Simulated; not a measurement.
An input (PBE/PAW, no SOC, earlier PAW set):

Input:
```yaml
crystal:
  lattice:
    - [3.8936448202, 0, 0]
    - [0, 5.5064453118, 0]
    - [0, 0, 26.6809344606]
  atoms:
    - { symbol: P, position: [0.75, 0.5, 0.2810995998] }
    - { symbol: Ga, position: [0.25, 0.25, 0.2810995998] }
    - { symbol: P, position: [1.25, 1, 0.3540663999] }
    - { symbol: Ga, position: [0.75, 0.75, 0.3540663999] }
    - { symbol: P, position: [1.75, 1.5, 0.4270331999] }
    - { symbol: Ga, position: [1.25, 1.25, 0.4270331999] }
    - { symbol: P, position: [2.25, 2, 0.5] }
    - { symbol: Ga, position: [1.75, 1.75, 0.5] }
    - { symbol: P, position: [2.75, 2.5, 0.5729668001] }
    - { symbol: Ga, position: [2.25, 2.25, 0.5729668001] }
    - { symbol: P, position: [3.25, 3, 0.6459336001] }
    - { symbol: Ga, position: [2.75, 2.75, 0.6459336001] }
    - { symbol: P, position: [3.75, 3.5, 0.7189004002] }
    - { symbol: Ga, position: [3.25, 3.25, 0.7189004002] }
basis: { ecutwfc: 420, ecutrho_ratio: 4, xc_grid: 2, fft_grid_basis: typed }
kpoints: { mp_grid: { grid: [9, 6, 1] } }
hamiltonian:
  xc: pbe
  dispersion: none
  pseudopotentials: { paw: { folder: ./paw }, kind: paw }
scf: { occupations: { method: fermi_dirac, width: 0.05 }, convergence: { dr2_threshold: 0.0000000014 } }
relax: { f_tol: 0.01, max_steps: 50 }
output: { forces: true, stress: true }
checkpoint: { write: state.ck, write_every: 1000 }
```

**Question.** Which symmetry and how many k-points will the program report, and about how many plane waves at Γ?

**Answer.** Space group Pmm2 (ITA 25) with 4 operations, k-points 20 of 54, and 11227 plane waves at Γ.

Stability against distortions was not tested. The cell was made from GaP in the zinc blende structure (space group F-43m, No. 216) by this change: a free-standing slab of 7 layers (14 atoms, 2 a layer) is cut normal to [110], with 15 Å of vacuum and the in-plane cell held at bulk.
